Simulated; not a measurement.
SiC (I-4m2), PBE with spin-orbit coupling, rigid bands: Condition of this run: uniaxial stress along [001] of -35 GPa (compression positive) (the target of the relaxation). band gap 0.79 eV, N_c = 1.01e19 cm⁻³ and N_v = 1.13e20 cm⁻³ at 300 K, conductivity masses along y (a = (0.00, 2.14, 2.39) Å; b = (2.14, 0.00, 2.39) Å; c = (2.14, 2.14, 0.00) Å) of 0.343 mₑ (electrons) and 0.453 mₑ (holes). Take k_BT = 0.02585 eV.

Q: Find the intrinsic carrier density and the intrinsic Fermi level.

A: n_i = √(N_c N_v) exp(−E_g/2k_BT) = 3.38e19 × exp(−15.28) = 7.8e12 cm⁻³. The level lies (k_BT/2) ln(N_v/N_c) = 31 meV from mid-gap (positive towards the conduction band). Each 0.1 eV added to the gap lowers n_i by a factor of 6.9.

Q: What thermal injection velocity √(2k_BT/πm) limits a ballistic channel along the direction named?

A: 9.19e6 cm/s for electrons and 7.99e6 cm/s for holes, a ratio of √(m_h/m_e) = 1.15, for dilute carriers.

Q: What built-in voltage has an abrupt junction with N_A = 1e16 and N_D = 1e17 cm⁻³, all dopants ionised?

A: V_bi = E_g/e − (k_BT/e) ln(N_c N_v/(N_A N_D)) = 0.79 − 0.02585 × 13.95 = 0.43 V. It follows the computed gap one for one.

Rigid, parabolic bands with the computed gap; masses take one relaxation time for all states. Geometry: cell and atoms relaxed with PBEsol.
